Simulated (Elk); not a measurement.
A self-consistent single point of Nb (Im-3m, 1 atom in the cell) with Elk.

Computed with Elk with PBE, all-electron FP-LAPW, Elk's shipped species files, APW+lo basis with extra local orbitals.

```
Nb
1.0
   -1.65825     1.65825     1.65825
    1.65825    -1.65825     1.65825
    1.65825     1.65825    -1.65825
Nb
1
Cartesian
  0.00000   0.00000   0.00000
```

Reference input (self-consistent single point, DFT, PBE, all-electron FP-LAPW, Elk's shipped species files, APW+lo basis with extra local orbitals): xctype = 20; rgkmax = 8; swidth = 0.00367493 Ha; ngridk = 8 8 8; gmaxvr = 16 1/bohr; nxlo = 2; lorbcnd = true; lmaxi = 2; maxscl = 100. This run's input differs from it in these lines:

```diff
@@ -22,3 +22,3 @@
 swidth
-  0.00367493
+  0.000734986
 
@@ -39,3 +39,3 @@
 ngridk
-  8 8 8
+  9 9 9
```

The program printed (abridged):

```
│ Self-consistent loop started │
│ Loop number : 1 │
 total energy                :     -3820.16910505
│ Loop number : 2 │
 total energy                :     -3820.24629717
RMS change in Kohn-Sham potential (target) :   0.1253225721     (  0.1000000000E-05)
Absolute change in total energy (target)   :   0.7719212639E-01 (  0.1000000000E-03)
│ Loop number : 3 │
 total energy                :     -3820.30361649
RMS change in Kohn-Sham potential (target) :   0.1226825380     (  0.1000000000E-05)
Absolute change in total energy (target)   :   0.7661735286E-01 (  0.1000000000E-03)
│ Loop number : 4 │
   [... lines left out ...]
Absolute change in total energy (target)   :   0.5265587542E-03 (  0.1000000000E-03)
│ Loop number : 13 │
 total energy                :     -3820.54617903
RMS change in Kohn-Sham potential (target) :   0.5703298531E-06 (  0.1000000000E-05)
Absolute change in total energy (target)   :   0.1731031516E-03 (  0.1000000000E-03)
│ Loop number : 14 │
 total energy                :     -3820.54618357
RMS change in Kohn-Sham potential (target) :   0.1911997704E-06 (  0.1000000000E-05)
Absolute change in total energy (target)   :   0.4781264170E-04 (  0.1000000000E-03)
Convergence targets achieved

│ Loop number : 15 │

Energies :
 Fermi                       :     0.401776060365
 total energy                :     -3820.54618146

Density of states at Fermi energy :    73.55548019
 (states/Hartree/unit cell)

Estimated indirect band gap :   0.7858464288E-03
 from k-point     11 to k-point     21
Estimated direct band gap   :   0.3333906778E-01
 at k-point     21

Charges :
 core                        :    28.00000000
 valence                     :    13.00000000
 interstitial                :    1.664901908
 muffin-tins (core leakage)
  species :    1 (Nb)
   atom    1                 :    39.33509809     (  0.9351833405E-06)
 total in muffin-tins        :    39.33509809
 total calculated charge     :    41.00382391
 total charge                :    41.00000000
 error                       :   0.3823911773E-02

│ Self-consistent loop stopped │
```

The run converged in 15 iterations. The count includes the last loop, which Elk runs after its targets are met. Against the reference run the free energy rises by 40.1 meV/atom.

The starting cell has typed, rounded lattice constants, without a prior relaxation at this level. Its lattice was rescaled by up to half a per cent. Spin polarisation is off. Values depend on the basis (sphere radii, cutoffs, local orbitals), which need not be converged. The log's line on a gap gives a spacing of levels on this mesh, which the program prints for metals too. The density of states at the Fermi energy isn't converged either: with so narrow a smearing it hangs on the few levels that this mesh puts there, and the reference run gives 1.26 states/eV against 2.70 here.
